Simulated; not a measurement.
A self-consistent single point of CdI2 (P-3m1, 3 atoms in the cell) with the unnamed code.

Method of the run: LDA (PW92), PAW files made with PBE (plane waves; the unnamed code).

```
CELL_PARAMETERS angstrom
      4.29101     0.00000     0.00000
     -2.14550     3.71612     0.00000
      0.00000     0.00000     7.30358
ATOMIC_POSITIONS crystal
  Cd 0.00000 0.00000 0.00000
  I  0.33333 0.66667 0.23579
  I  0.66667 0.33333 0.76421
```

Reference input (self-consistent single point, DFT, PBEsol, plane waves, PAW files made with PBE): kpoints.mp_grid.grid = 5 5 3; hamiltonian.xc = pbesol; hamiltonian.pseudopotentials = {kind: paw} (the program's default PAW files); scf.occupations.method = fermi_dirac; scf.occupations.width = 0.0007 Ry. This run's input differs from it in these lines:

Unnamed-code input:
```diff
@@ -14,3 +14,3 @@
 hamiltonian:
-  xc: pbesol
+  xc: lda
   pseudopotentials:
```

The program printed (abridged):

```
SCF iter   1: F=—  HF=-22834.019643 eV  |F-HF|=—  |Δ(HF+E_count)|=         —  Δρ=5.80e-2  dr2=9.21e0  ethr=3.10e-3  ⟨swp⟩=9.0  Hψ=1951  notcnv=0
all-band conjugate gradients solve this SCF's bands
preconditioner: auto → Resta (q_TF=auto, 2.400 Å⁻¹)
SCF iter   2: F=—  HF=-22831.352777 eV  |F-HF|=—  |Δ(HF+E_count)|=    2.67e0  Δρ=1.14e-2  dr2=1.73e-1  ethr=3.10e-3  ⟨swp⟩=4.0  Hψ=949  notcnv=0  defer=17
   [... lines left out ...]
SCF iter   5: F=—  HF=-22831.321035 eV  |F-HF|=—  |Δ(HF+E_count)|=   4.72e-4  Δρ=2.75e-4  dr2=1.34e-4  ethr=2.22e-6  ⟨swp⟩=2.0  Hψ=746  notcnv=0  defer=17
SCF iter   6: F=—  HF=-22831.321024 eV  |F-HF|=—  |Δ(HF+E_count)|=   1.11e-5  Δρ=7.49e-5  dr2=1.07e-5  ethr=2.47e-7  ⟨swp⟩=2.0  Hψ=512  notcnv=0  defer=17
SCF iter   7: F=—  HF=-22831.321001 eV  |F-HF|=—  |Δ(HF+E_count)|=   2.24e-5  Δρ=2.33e-5  dr2=9.36e-7  ethr=1.97e-8  ⟨swp⟩=2.0  Hψ=535  notcnv=0  defer=17
SCF iter   8: F=-22831.321001 eV  HF=-22831.321001 eV  |F-HF|=3.36e-8  |Δ(HF+E_count)|=   5.39e-8  Δρ=4.97e-6  dr2=4.56e-8  ethr=1.85e-10  ⟨swp⟩=14.6  Hψ=2234  notcnv=0
SCF 1 converged in 8 iterations: F = -22831.321001 eV  dr2 = 4.56e-8
Free energy (F): -22831.321001 eV
Internal energy: -22831.321001 eV  (E = F + TS)
E sigma→0 (E₀):  -22831.321001 eV
Fermi energy:    6.019636 eV
--- Forces (eV/Å), atoms counted from 1 ---
  atom   1  Cd    -0.00000000    -0.00000000     0.00000000
  atom   2  I     -0.00000000     0.00000000    -0.35460432
  atom   3  I      0.00000000    -0.00000000     0.35460432
--- Stress (GPa, compression-positive) ---
       -2.634921       0.000000      -0.000000
        0.000000      -2.634921       0.000000
       -0.000000      -0.000000      -2.544065
  P = ⅓ Tr σ = -2.6046 GPa (-26.046 kbar)
  The stress holds the Pulay correction. Without it, at fixed plane waves, as pw.x and ABINIT print it: P = -2.6270 GPa
```

The run converged in 8 iterations. Against the reference run the pressure goes from -1.32 to -2.60 GPa, the largest force goes from 0.215 to 0.355 eV/Å and the gap on the mesh goes from 2.385 to 2.215 eV.

The starting cell comes from a database of computed structures (which also holds hypothetical and non-ambient phases and stackings), without a prior relaxation at this level. Spin-orbit coupling is off. The unnamed code's pressure includes its estimate of the finite-basis (Pulay) stress.
